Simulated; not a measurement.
Seebeck coefficient (μV/K, mean over directions) of p-type PbI2 (P-3m1) against carrier density, the program with r2SCAN+D4 with spin-orbit coupling, rigid bands. Computed gap 1.80 eV; densities at which minority carriers matter at this gap, or further valleys turn the trend, are left out. Conductivity mass 1.03 mₑ (harmonic mean over directions), N_v = 2.7e19 cm⁻³ at 300 K.

```
hole density  300 K  500 K
------------  -----  -----
1e16 cm⁻³       [?]   1079
1e17 cm⁻³       750    881
1e18 cm⁻³       553    683
3e18 cm⁻³       [?]    588
1e19 cm⁻³       363    486
3e19 cm⁻³       283    395
1e20 cm⁻³       215    300
3e20 cm⁻³       159    [?]
1e21 cm⁻³        95    142
```

Q: Complete the blanks.

A: 
- 1e16 cm⁻³, 300 K: 949
- 3e18 cm⁻³, 300 K: 460
- 3e20 cm⁻³, 500 K: 222

Rigid bands with a gap fixed in temperature, one relaxation time for all states, no polarons or phonon drag, and whether or not such doping can be reached. Geometry: cell and atoms relaxed with r2SCAN+D4.
